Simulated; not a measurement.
Surface energy of the (101) surface of NbAs in its 1x1 cell (cut with top plane As, bottom plane As), outermost plane spacing 0.56 Å in the ideal cut, worked from total energies, which count from the potentials' own zero.

Computed with PBE (plane waves to 420 eV, PAW).

Set-up: 16 atoms, As8Nb8, 12.5 Å thick at the start; mesh 11x6x1; 0.1 eV smearing; dipole correction on; all atoms relaxed; held to the part of the start's symmetry that mesh and held atoms allow; no spin, no spin-orbit, no U.

```json
[
 {"quantity": "slab, As8Nb8", "value": "-75272.9063 eV"},
 {"quantity": "bulk cell, As2Nb2, on the slab's in-plane mesh", "value": "-18819.6002 eV"},
 {"quantity": "area of one face", "value": "21.284 Å²"}
]
```

### Question
What surface energy follows, as the mean over the slab's two faces?

### Answer
the slab holds N = 4 bulk cells, so E(slab) − N·E(bulk) = 5.494 eV. Divided by 2A = 42.57 Å² this is 129.1 meV/Å², and with 1 eV/Å² = 16.02 J/m², γ = 2.07 J/m².
